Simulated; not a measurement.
The parent structure is BaTe in the rock salt structure (space group Fm-3m, No. 225; a = 6.941 Å).

It is then changed as follows: every lattice vector is stretched by 2.56 %; the atoms relax in the strained cell.

Levels (PAW): PBEsol (420 eV, no spin-orbit coupling); r2SCAN (500 eV, no SOC); HSE06 (420 eV, no spin-orbit coupling).

One geometry, relaxed with PBEsol, under each level:

Notes on the quantities. hole mass: degenerate bands, along [100].

| level | band gap | lowest conduction level above the VBM at special points | electron mass | hole mass | pressure |
|---|---|---|---|---|---|
| PBEsol | 1.61 eV | X 1.61 eV; U 2.58 eV; K 2.58 eV; Γ 2.63 eV | 1.3 mₑ along k, 0.28 mₑ across (at X) | 0.16, 1.3, 1.3 mₑ (at Γ) | -2.06 GPa |
| r2SCAN | ___ | ___ | ___ | ___ | ___ |
| HSE06 | 2.39 eV | X 2.39 eV; U 3.41 eV; K 3.41 eV; Γ 3.56 eV | – | – | – |

### Question
Give the withheld r2SCAN results.

### Answer

- r2SCAN, band gap: 2.04 eV
- r2SCAN, lowest conduction level above the VBM at special points: X 2.04 eV; U 3.04 eV; K 3.04 eV; Γ 3.44 eV
- r2SCAN, electron mass: 1.3 mₑ along k, 0.29 mₑ across (at X)
- r2SCAN, hole mass: 0.18, 1.4, 1.4 mₑ (at Γ)
- r2SCAN, pressure: -0.69 GPa

Single points use the geometry relaxed with PBEsol. Their cutoffs differ, which shifts pressures a little. HSE06 gaps are upper bounds (no full band path). With Te present, leaving out spin-orbit coupling can change the band edges. Masses are band curvatures over ±0.01 Å⁻¹ around the edge. Along k means along the line from Γ to the band edge. Whether these cells are dynamically stable was not tested.
